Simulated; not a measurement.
Checking a run of the unnamed code on MnO2 (P1, 6 atoms in the cell). The aim is a self-consistent single point with DFT, PBEsol, plane waves, PAW files made with PBE.

Cell that was meant: a = 4.4004 Å, b = 4.4004 Å, c = 2.8671 Å, α = 90.00°, β = 90.00°, γ = 90.00°.

Part of the input:

Unnamed-code input:
```yaml
    - { symbol: O, position_ang: [3.051669, 3.063075, 0.007532] }
    - { symbol: O, position_ang: [0.875129, 3.570672, 1.442348] }
    - { symbol: O, position_ang: [3.545348, 0.859266, 1.399511] }
    - { symbol: Mn, position_ang: [0.038754, -0.002244, 0.051172], spin: 4.0 }
basis:
  ecutwfc: 420.0
kpoints:
```

Output (repeated stretches shortened):

```
WARN dft: RAYON_NUM_THREADS=1 ignored (pool sized by the plan → 1); use --threads N
Pseudopotentials: kind: paw
   [... lines left out ...]
PAW frozen core: O, regenerated for the run's functional, and the local potential with it
Initial density: superposition of atomic densities (chi_scale 0.1, normalization cell, long waves kept (reshape's long-wave potential 0.08 eV rms))
Starting moments: Σ|m| = 12 μB on 3 of 7 sites
Initial wavefunctions: pseudopotential atomic-orbital guess
Eigensolver: davidson
Functional: x = pbesol(κ = 0.804, μ = 0.12345679012345678), c = pbesol(β = 0.046)
SCF iter   1: F=—  HF=45270.152822 eV  |F-HF|=—  |Δ(HF+E_count)|=         —  Δρ=5.02e-1 (↑5.02e-1 ↓2.73e-1)  dr2=6.79e1  dr2_m=6.57e1  M=4.593 μB ∫|m|=4.642 μB  β_m=0.30  ethr=3.10e-3  ⟨swp⟩=23.9  Hψ=97706  notcnv=0  defer=130
Mixer restart at iter 1: flushing history
all-band conjugate gradients solve this SCF's bands
preconditioner: auto → Kerker (q_TF=auto, 2.829 Å⁻¹)
   [... lines left out ...]
SCF iter  23: F=—  HF=45169.361696 eV  |F-HF|=—  |Δ(HF+E_count)|=   3.48e-8  S|Δr|=    0.00e0  Δρ=1.20e-5 (↑7.44e-6 ↓1.20e-5)  dr2=2.64e-7  dr2_m=4.60e-9  M=2.028 μB ∫|m|=2.163 μB  β_m=0.86  ethr=1.45e-10  ⟨swp⟩=49.8  Hψ=83152  notcnv=0
SCF iter  24: F=45169.361696 eV  HF=45169.361696 eV  |F-HF|=5.39e-8  |Δ(HF+E_count)|=   1.25e-8  S|Δr|=    0.00e0  Δρ=5.20e-6 (↑4.03e-6 ↓5.20e-6)  dr2=5.64e-8  dr2_m=3.40e-10  M=2.028 μB ∫|m|=2.163 μB  ethr=1.45e-10  ⟨swp⟩=7.8  Hψ=36794  notcnv=0
SCF 1 converged in 24 iterations: F = 45169.361696 eV  dr2 = 5.64e-8
Stability not checked (fill_not_monotonic)
Magnetization: 2.0277 μB (35.5139 up, 33.4861 down)
Absolute magnetization: 2.1616 μB (∫|ρ↑−ρ↓|, with the PAW one-centre terms)
Spin contamination: 0.0928 ħ² per cell (⟨S²⟩ above its minimum at these occupations)
Per-site moments (μB) at R_I (Å): [(1.7665560895007875e-6, 0.02062461209372718), (1.590267021681558, 0.7665484653988098), (0.057779934475177784, 0.760188217538499), (0.06401794014421826, 0.7684438542335097), (0.016727879680221713, [...]
Free energy (F): 45169.361696 eV
   [... lines left out ...]
Fermi energy:    17.487845 eV
   [... lines left out ...]
  atom   7  Mn 867171.68773477 214895.02167279 937894.58485236
--- Stress (GPa, compression-positive) ---
    83794.652480   20752.255287   90600.863189
    20752.255290    5168.766168   22452.646460
    90600.863189   22452.646460   98074.976858
  P = ⅓ Tr σ = 62346.1318 GPa (623461.318 kbar)
  The stress holds the Pulay correction. Without it, at fixed plane waves, as pw.x and ABINIT print it: P = 62271.1828 GPa
```

**Question.** Is this run sound? If not, what is wrong?

**Answer.** The run is not sound. The fault is one atom entered twice. Two nuclei at or near one point give a huge ion-ion repulsion and overlapping cores, and the electron count is too high as well. To fix it, remove the duplicate atom. The run converged in 24 iterations without an error; against the sound input the pressure goes from -5.91 to 62350 GPa, the largest force goes from 0.994 to 1295000 eV/Å and the size of the net moment goes from 0.00 to 0.29 μB/atom.

An input that runs soundly differs in these lines (not the only fix; some lines may just follow from the change or write a value another way):
```diff
-    - { symbol: Mn, position_ang: [0.038754, -0.002244, 0.051172], spin: 4.0 }
```

With that input, the run converged in 23 iterations: free energy E − TS (on the zero of these files) -9981.0846 eV; Fermi level (on the code's own zero) 10.71 eV; pressure -5.91 GPa; largest force (vector length) 0.994 eV/Å; size of the cell's spin moment 0.03 μB (DFT, PBEsol, plane waves, PAW files made with PBE).

On the sound input: the starting cell comes from a database of computed structures (which also holds hypothetical and non-ambient phases and stackings), without a prior relaxation at this level. Its atoms were displaced at random from the sites of space group no. 136. The typed start was ferromagnetic, but the run ended antiferromagnetic, with moments of 2.14 and -2.18 μB on the two Mn atoms, so the small net moment does not mean a non-magnetic state. Other orders were not searched systematically. With a pressure of about -6 GPa the cell is away from its equilibrium volume at this level. The unnamed code's pressure includes its estimate of the finite-basis (Pulay) stress. Without the estimate this run gives -6.75 GPa.
